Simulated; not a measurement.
Cell and atoms of amorphous Zr38O80 on silicon (001): Atoms 1 to 56 are the crystal's; the lateral cell is the crystal's, and c was relaxed.

```
CELL_PARAMETERS angstrom
     10.94000     0.00000     0.00000
      0.00000    10.94000     0.00000
      0.00000     0.00000    22.14846
ATOMIC_POSITIONS crystal
  Si 0.06958 0.11320 0.01724
  Si 0.36673 0.42791 0.01968
  Si 0.15849 0.69296 0.01355
  Si 0.39003 0.90069 0.01640
  Si 0.50752 0.12998 0.04141
  Si 0.89794 0.39055 0.00151
  Si 0.64172 0.67233 0.02241
  Si 0.83056 0.91804 0.01730
  Si 0.00371 0.27874 0.07479
  Si 0.24009 0.02109 0.06655
  Si 0.99357 0.79547 0.06311
  Si 0.23966 0.54100 0.08244
  Si 0.55955 0.34265 0.03945
  Si 0.71235 0.04867 0.07824
  Si 0.50270 0.78004 0.08376
  Si 0.77280 0.52507 0.06205
  Si 0.12076 0.40509 0.13845
  Si 0.37429 0.13578 0.12676
  Si 0.11890 0.90143 0.13120
  Si 0.37452 0.65745 0.14123
  Si 0.64000 0.41938 0.12937
  Si 0.86464 0.16035 0.13095
  Si 0.62592 0.90416 0.14464
  Si 0.88890 0.65344 0.12709
  Si 0.99309 0.03240 0.18854
  Si 0.25955 0.27646 0.18817
  Si 0.99984 0.53278 0.19946
  Si 0.24259 0.77847 0.19775
  Si 0.48558 0.02419 0.19971
  Si 0.75002 0.28590 0.19320
  Si 0.51228 0.53470 0.19442
  Si 0.76201 0.77067 0.19296
  Si 0.12675 0.15108 0.24793
  Si 0.37854 0.40848 0.24919
  Si 0.12726 0.65321 0.26308
  Si 0.36461 0.89792 0.26134
  Si 0.62209 0.15811 0.24972
  Si 0.87622 0.40124 0.25906
  Si 0.63938 0.65278 0.25890
  Si 0.88521 0.89793 0.25230
  Si 0.00918 0.27232 0.31485
  Si 0.23189 0.02459 0.31580
  Si 0.02283 0.80496 0.32164
  Si 0.25871 0.52107 0.32022
  Si 0.50306 0.28691 0.30853
  Si 0.74730 0.02475 0.30541
  Si 0.49749 0.77034 0.31654
  Si 0.76644 0.52933 0.32438
  Si 0.15537 0.36641 0.37886
  Si 0.37064 0.15712 0.35766
  Si 0.11446 0.94910 0.40187
  Si 0.38868 0.63913 0.38489
  Si 0.60226 0.43102 0.36956
  Si 0.88832 0.12483 0.36541
  Si 0.62782 0.90029 0.36885
  Si 0.92624 0.64196 0.36837
  Zr 0.95109 0.60848 0.88900
  Zr 0.34573 0.09522 0.72862
  Zr 0.63517 0.30273 0.92461
  Zr 0.87781 0.15558 0.50933
  Zr 0.11294 0.57628 0.61636
  Zr 0.19288 0.45622 0.91894
  Zr 0.16901 0.68051 0.45982
  Zr 0.64976 0.84134 0.91301
  Zr 0.67367 0.64247 0.45871
  Zr 0.51768 0.13345 0.57307
  Zr 0.25262 0.91412 0.60512
  Zr 0.41311 0.42449 0.80143
  Zr 0.91759 0.12692 0.91734
  Zr 0.01840 0.82517 0.68965
  Zr 0.39283 0.89938 0.46862
  Zr 0.67371 0.38063 0.52393
  Zr 0.76172 0.66713 0.60459
  Zr 0.59024 0.10977 0.81385
  Zr 0.86680 0.85281 0.46967
  Zr 0.09618 0.16877 0.61569
  Zr 0.18830 0.64945 0.79125
  Zr 0.38604 0.69830 0.91751
  Zr 0.29530 0.36469 0.64978
  Zr 0.94126 0.48568 0.47864
  Zr 0.23211 0.20123 0.48717
  Zr 0.86158 0.86330 0.81091
  Zr 0.44056 0.81427 0.77787
  Zr 0.42589 0.63289 0.54214
  Zr 0.12497 0.28740 0.78362
  Zr 0.82508 0.32260 0.81378
  Zr 0.66257 0.55993 0.86238
  Zr 0.53983 0.60244 0.69714
  Zr 0.57661 0.16377 0.42520
  Zr 0.81631 0.00801 0.64023
  Zr 0.15321 0.93882 0.83948
  Zr 0.89927 0.54558 0.72381
  Zr 0.57519 0.26160 0.69312
  Zr 0.31456 0.16799 0.92454
  O  0.45817 0.42470 0.69485
  O  0.02958 0.75911 0.84715
  O  0.29862 0.78134 0.40695
  O  0.82590 0.27842 0.96351
  O  0.06130 0.15851 0.52224
  O  0.52095 0.42497 0.88394
  O  0.80895 0.96746 0.94493
  O  0.26832 0.25824 0.39532
  O  0.58772 0.31504 0.60114
  O  0.28634 0.78733 0.84613
  O  0.50860 0.75100 0.48101
  O  0.41510 0.19206 0.65274
  O  0.27700 0.32785 0.98037
  O  0.55784 0.97006 0.42893
  O  0.28377 0.77966 0.99143
  O  0.74766 0.76028 0.52526
  O  0.11277 0.39676 0.63415
  O  0.78664 0.72774 0.87424
  O  0.88650 0.73003 0.74776
  O  0.74286 0.18092 0.86977
  O  0.43200 0.17920 0.48992
  O  0.22233 0.00963 0.45435
  O  0.12880 0.64008 0.94372
  O  0.66535 0.17106 0.51635
  O  0.52614 0.55459 0.39559
  O  0.08152 0.61664 0.71440
  O  0.25012 0.31138 0.86077
  O  0.49379 0.17285 0.89086
  O  0.64595 0.07460 0.63941
  O  0.90198 0.15963 0.61099
  O  0.28345 0.77926 0.52874
  O  0.86080 0.34093 0.51989
  O  0.19338 0.10050 0.79330
  O  0.58564 0.65242 0.95074
  O  0.30953 0.55698 0.85485
  O  0.92296 0.58133 0.62978
  O  0.84276 0.98105 0.53458
  O  0.35559 0.53688 0.96383
  O  0.09912 0.16873 0.94514
  O  0.06942 0.59082 0.52642
  O  0.52591 0.73579 0.85310
  O  0.44024 0.99630 0.79578
  O  0.57191 0.52034 0.78248
  O  0.30768 0.54071 0.60536
  O  0.47162 0.87535 0.94974
  O  0.10862 0.35830 0.45207
  O  0.85356 0.82355 0.63031
  O  0.57946 0.76925 0.72900
  O  0.79924 0.17163 0.42231
  O  0.04726 0.56441 0.40163
  O  0.25893 0.27011 0.56972
  O  0.97569 0.02919 0.41225
  O  0.41617 0.97139 0.55587
  O  0.97436 0.99212 0.85373
  O  0.13928 0.76386 0.62518
  O  0.44975 0.24805 0.77621
  O  0.55625 0.51942 0.51387
  O  0.55987 0.66619 0.60998
  O  0.70581 0.23552 0.75670
  O  0.08171 0.51230 0.84018
  O  0.73252 0.81843 0.40612
  O  0.35782 0.65878 0.74272
  O  0.96208 0.37022 0.74516
  O  0.34263 0.93534 0.68289
  O  0.99536 0.45458 0.95115
  O  0.98185 0.24654 0.84601
  O  0.62341 0.34874 0.43265
  O  0.33011 0.58200 0.45651
  O  0.19612 0.21414 0.69620
  O  0.24470 0.42104 0.75148
  O  0.14726 0.84259 0.75640
  O  0.72202 0.55664 0.68457
  O  0.25950 0.00372 0.90596
  O  0.06173 0.84082 0.45791
  O  0.07811 0.98741 0.64374
  O  0.88041 0.96543 0.72679
  O  0.82735 0.51897 0.81516
  O  0.72747 0.79698 0.99989
  O  0.68510 0.94162 0.83272
  O  0.87345 0.66026 0.44396
```

The numbers are results of PBE, scalar-relativistic without spin-orbit coupling (plane waves to 420 eV, PAW), not measurements.

The film was packed at random, melted and quenched on the CHGNet potential while the crystal's atoms were held, annealed with the faces free, and all was then relaxed with DFT. O atoms were pushed apart under 1.9 Å during the dynamics, to hinder bonds among them. The hot cell started wider than the set density and was brought back towards it in steps. It is the lowest in DFT energy of 8 quenches. It is a model cell: composition and starting density were chosen by hand. No dispersion term was used.

Bonds are counted up to Si-Si 2.60 Å, Si-Zr 2.93 Å, Si-O 2.02 Å, Zr-Zr 3.41 Å, Zr-O 2.98 Å, O-O 1.58 Å. Two cations that share two anions don't count as bonded, nor two that share one unless they lie closer than Si-Si 2.38 Å, Si-Zr 2.85 Å, Zr-Zr 3.32 Å.

Q: Which bonds join crystal and film, and how many per nm² of interface (two interfaces a cell)?

A: Si-O: 30 (12.5 per nm²), Si-Zr: 3 (1.3 per nm²).

Q: Give the coordination and bond lengths of the film's atoms.

A: 
```yaml
Mean coordination of Zr by anions: 6.08 (1 with 4, 7 with 5, 21 with 6, 6 with 7, 3 with 8); 13 close contacts or bonds to cations besides
Mean coordination of O: 3.26 (2 with 2, 55 with 3, 23 with 4)
Mean Zr-O bond: 2.193 Å (spread 0.158 Å, 231 counted)
Mean Zr-Zr close contact: 3.231 Å (spread 0.054 Å, 5 counted)
Bond angle at Zr: mean 101.8°, spread 30.2°
Bond angle at O: mean 113.0°, spread 18.9°
```

Q: How many Si atoms have 0, 1, 2, 3 and 4 or more oxygen neighbours?

A: 0: 41, 1: 2, 2: 11, 3: 2.
